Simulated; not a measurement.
Functionals compared on H2O on monolayer 1H MoS2, one in a 3x3 cell, started at the site 'bridge S-S (span 3.2 Å)', in the program (plane waves, PAW). The structure was relaxed with PBE; the other rows are single points on it, each with its references at the same level. Cutoff 420 eV (500 eV for r2SCAN). All four functionals used the same mesh, 2x2x1.

Host crystal: monolayer 1H MoS2, with a band gap (PBE, scalar-relativistic without spin-orbit coupling).

Set-up: 30 atoms; mesh 2x2x1; 0.01 eV smearing; dipole correction on; 1 atoms held, the rest relaxed; no symmetry held; no spin, no spin-orbit, no U, no dispersion correction. At the end no host atom lies within bonding distance. In PBE it is, or lies within 0.03 eV of, the lowest of the starts that converged. These notes are the PBE run's. Adsorption energies are against H2O(g). A negative adsorption energy means that the adsorbate is more stable on the surface than in its reference.

| functional | adsorption energy (eV) | rough cost of the single point |
|---|---|---|
| PBE | -0.04 | – |
| RPBE | 0.00 | about 100 core-seconds (a rough figure) |
| r2SCAN | (withheld) | about 4 core-minutes (a rough figure) |
| HSE06 | -0.03 | roughly 80 core-minutes |

Problem. What belongs in the gaps?

Solution. 
- r2SCAN, adsorption energy (eV): -0.06

The program is a code for electronic structure.
